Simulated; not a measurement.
## Sb: element substitutions

Start from Sb in the A7 type structure (space group R-3m, No. 166; a = 4.3279 Å, c = 11.3427 Å (hexagonal axes); layered).

Each row replaces one element on all its sites; cell and atoms are relaxed.

Computed with plane-wave PAW DFT at the r2SCAN+rVV10 level (unnamed code 500 eV), scalar-relativistic without spin-orbit coupling.

For the base:

| Quantity | Result |
|---|---|
| Volume per atom | 30.66 Å³ |

The aim is a volume per atom between 33.62 Å³ and 37.08 Å³. Which of these changes reaches it?
(A) Sb → Pt
(B) Sb → Sn
(C) Sb → Bi

C, Sb → Bi. It gives 35.48 Å³; Sb → Pt gives 17.43 Å³; Sb → Sn gives 28.07 Å³. Changes not listed may reach it too

Stability against distortions was not tested. As relaxed here, Pt and Sn are hypothetical phases, not in the database extracts checked. All final runs are without spin polarisation. Pt (to Pm-3m) and Sn (to Pm-3m) changed shape or symmetry markedly on relaxing and may have left the parent's structure type.
